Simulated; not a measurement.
Start from Cd in the hcp (Mg type) structure (space group P6_3/mmc, No. 194; a = 3.029 Å, c = 5.759 Å; relaxed with 0.1 eV smearing). Axes: x lies along a and z along c of the hexagonal cell.

Method: DFT with PBE, PAW potentials and a 420 eV plane-wave cutoff, no spin-orbit coupling.

The change: the cell is compressed by 1.00 % along x with no lateral relaxation, atoms relaxed at fixed cell.

Task: What happens to the stress?

Result: The stress (xx, yy, zz, yz, xz, xy; compression positive) is (0.9, 0.4, 0.3, 0.0, 0.0, 0.0) GPa.

Task: Estimate the effect on the energy relative to the base.

Result: The energy grows by 0.6 meV/atom.

The cells carry an imposed strain or load. Whether these cells are dynamically stable was not tested.
